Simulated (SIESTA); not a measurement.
A self-consistent single point of BaC2 (P1, 3 atoms in the cell) with SIESTA.

Level of theory: SIESTA with LDA PW92, numerical atomic orbitals DZP, PseudoDojo LDA standard norm-conserving potentials (rewritten from UPF to PSML).

The change in words: lattice scaled by 0.98. Reference geometry:
```
BaC2
1.0
   -2.20352     2.20352     3.63449
    2.20352    -2.20352     3.63449
    2.20352     2.20352    -3.63449
Ba C
1 2
Direct
  0.99471   0.00604   0.98935
  0.57533   0.57106   0.98132
  0.42996   0.42290   0.02932
```

Reference input (self-consistent single point, DFT, LDA PW92, numerical atomic orbitals DZP, PseudoDojo LDA standard norm-conserving potentials (rewritten from UPF to PSML)): XC.functional = LDA; XC.authors = PW92; potentials = PseudoDojo LDA standard; PAO.BasisSize = DZP; PAO.EnergyShift = 0.01 Ry; MeshCutoff = 300 Ry; kgrid.MonkhorstPack = 6 6 7; OccupationFunction = FD; ElectronicTemperature = 10 K; MaxSCFIterations = 150; SCF.Mixer.Method = Broyden; SCF.Mixer.Weight = 0.1. This run's input differs from it in these lines:

```diff
@@ -12,5 +12,5 @@
 %block LatticeVectors
-    -4.164049310    4.164049310    6.868200151
-     4.164049310   -4.164049310    6.868200151
-     4.164049310    4.164049310   -6.868200151
+    -4.080769080    4.080769080    6.730835959
+     4.080769080   -4.080769080    6.730835959
+     4.080769080    4.080769080   -6.730835959
 %endblock LatticeVectors
@@ -18,5 +18,5 @@
 %block AtomicCoordinatesAndAtomicSpecies
-     0.001498394   -0.048424556    0.041418705  1
-    -0.050555359   -0.031750520    4.234422917  2
-     0.049054762    0.080177279    2.993152012  2
+     0.001468426   -0.047456073    0.040590330  1
+    -0.049544261   -0.031115515    4.149734342  2
+     0.048073676    0.078573748    2.933288890  2
 %endblock AtomicCoordinatesAndAtomicSpecies
```

Output, abridged:

```
        iscf     Eharris(eV)        E_KS(eV)     FreeEng(eV)     dDmax    Ef(eV) dHmax(eV)
   scf:    1    -1081.643678    -1086.709608    -1086.709608  1.544314 -8.646779  8.148526
   scf:    2    -1088.496278    -1087.630464    -1087.630464  0.067549 -4.998014  6.471840
   scf:    3    -1089.791411    -1089.247020    -1089.247020  0.351487 -5.879885  0.584895
   scf:    4    -1089.267423    -1089.260630    -1089.260630  0.033510 -5.850171  0.359642
   scf:    5    -1089.256279    -1089.260353    -1089.260353  0.027722 -6.092974  0.358751
   [... 4 lines left out ...]
   scf:   10    -1089.266554    -1089.266554    -1089.266554  0.000101 -6.076462  0.000886
   scf:   11    -1089.266554    -1089.266554    -1089.266554  0.000018 -6.076308  0.000617
   scf:   12    -1089.266554    -1089.266554    -1089.266554  0.000011 -6.076219  0.000477
   scf:   13    -1089.266554    -1089.266554    -1089.266554  0.000008 -6.076161  0.000391
SCF Convergence by DM+H criterion
max |DM_out - DM_in|         :     0.0000076209
max |H_out - H_in|      (eV) :     0.0003914019
SCF cycle converged after 13 iterations

Using DM_out to compute the final energy and forces

siesta: E_KS(eV) =            -1089.2666

siesta: E_KS - E_eggbox =     -1089.2666

siesta: Atomic forces (eV/Ang):
     1   -0.009456    0.230283   -0.295219
     2   -0.290662   -0.455544    5.295297
     3    0.299599    0.224508   -5.000062
   Tot   -0.000519   -0.000753    0.000016
   Max    5.295297
   Res    2.440702    sqrt( Sum f_i^2 / 3N )
   Max    5.295297    constrained

Stress tensor Voigt[x,y,z,yz,xz,xy] (kbar):       10.25       10.66     -154.06       17.87       16.40       -2.68
(Free)E + p*V (eV/cell)    -1087.4260
Target enthalpy (eV/cell)    -1089.2666

   [... lines left out ...]
siesta: FreeEng =     -1089.266554
siesta: Cell volume =         66.437983 Ang**3
siesta:          44.38549504        -14.65781348  kBar
   [... lines left out ...]
              0.011   0.026   0.017   0.026   0.001
   3  4.373   0.998   0.274   0.796   1.222   0.795   0.075   0.060   0.074
              0.010   0.026   0.017   0.026   0.001

mulliken: Qtot =       18.000

Mulliken Atomic Populations:
Atom #   charge [q] valence [e]  Species
     1     0.738540    9.261460  Ba
     2    -0.365952    4.365952  C
     3    -0.372588    4.372588  C
 Total    -0.000000
```

The run converged in 13 iterations. Against the reference run the free energy rises by 16.1 meV/atom, the pressure goes from -0.47 to 4.44 GPa, the largest force goes from 2.997 to 5.323 eV/Å and the gap on the mesh goes from 2.898 to 2.674 eV.

The starting cell comes from a database of computed structures (which also holds hypothetical and non-ambient phases and stackings), without a prior relaxation at this level. Its atoms were displaced at random from the sites of space group no. 139. For this run, on top of that: lattice scaled by 0.98. Values carry the incompleteness of an atom-centred basis. The basis of the alkali or alkaline-earth atoms may lack their empty d shell, which can raise the gap. With a pressure of about 4 GPa the cell is away from its equilibrium volume at this level. Forces in this geometry exceed 1 eV/Å.
